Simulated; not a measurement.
Surface: C(100) 2x1 dimer surface, 2 rows of 3 dimers, 6 layers, bottom layer H-capped and fixed, every top atom capped by H; cell 10.1 x 7.5 Å; H removed to leave two bare dimers; about 4 Å thick over the host's atoms, 24 atoms held. Level of theory: PBE-D3(BJ) (plane waves to 420 eV, PAW). k mesh 1 x 2 x 1. The slab states were run without spin polarisation. Results hold for this slab, coverage and mesh. Electronic energies at 0 K: ends relaxed, saddle points by climbing-image NEB or a search from the band's top, no zero-point energy. A partial Hessian shows a single imaginary mode at the top, within the atoms moved. The ends were relaxed from one prepared geometry each.

Elementary step: H2 dissociates at its H-H bond, H on C and H on C (intradimer).

Start:

| atom | x (Å) | y (Å) | z (Å) |
|---|---|---|---|
| C(21) | 4.400 | 4.402 | 4.685 |
| H(30) | 3.140 | 3.143 | 7.377 |
| C(48) | 6.219 | 0.621 | 6.254 |
| C(49) | 7.615 | 0.621 | 6.253 |
| C(50) | 5.738 | 1.886 | 5.566 |
| C(51) | 8.095 | 1.886 | 5.565 |
| C(52) | 6.917 | 1.886 | 4.556 |
| C(62) | 6.219 | 3.152 | 6.253 |
| C(63) | 7.615 | 3.151 | 6.253 |
| C(64) | 5.737 | 4.416 | 5.560 |
| C(65) | 8.096 | 4.416 | 5.560 |
| C(66) | 6.917 | 4.425 | 4.577 |
| C(68) | 6.916 | 3.153 | 3.768 |
| C(76) | 6.099 | 5.659 | 6.384 |
| C(77) | 7.734 | 5.659 | 6.383 |
| H(91) | 5.677 | 5.659 | 7.394 |
| H(a0) | 4.720 | 1.796 | 9.383 |
| H(a1) | 5.210 | 1.769 | 8.810 |

End:

```csv
atom,x (Å),y (Å),z (Å)
C(21),4.401,4.401,4.673
H(30),3.135,3.144,7.374
C(48),6.216,0.629,6.243
C(49),7.617,0.629,6.243
C(50),5.737,1.900,5.556
C(51),8.096,1.900,5.556
C(52),6.916,1.910,4.577
C(62),6.096,3.154,6.369
C(63),7.736,3.154,6.369
C(64),5.737,4.401,5.543
C(65),8.096,4.401,5.543
C(66),6.916,4.402,4.592
C(68),6.916,3.153,3.768
C(76),6.096,5.648,6.369
C(77),7.736,5.648,6.369
H(91),5.673,5.648,7.381
H(a0),5.673,3.155,7.381
H(a1),8.160,3.155,7.381
```

### Question
Give the geometry at the top of the path.

### Answer
```csv
atom,x (Å),y (Å),z (Å)
C(21),4.40,4.40,4.67
H(30),3.13,3.14,7.38
C(48),6.21,0.63,6.27
C(49),7.62,0.63,6.22
C(50),5.74,1.88,5.56
C(51),8.10,1.90,5.57
C(52),6.93,1.90,4.57
C(62),6.20,3.15,6.24
C(63),7.74,3.16,6.38
C(64),5.74,4.42,5.54
C(65),8.10,4.40,5.55
C(66),6.93,4.41,4.58
C(68),6.92,3.15,3.77
C(76),6.11,5.65,6.37
C(77),7.75,5.65,6.37
H(91),5.68,5.65,7.39
H(a0),5.38,3.17,7.54
H(a1),6.31,3.14,7.58
```
It lies 1.47 eV over the start.
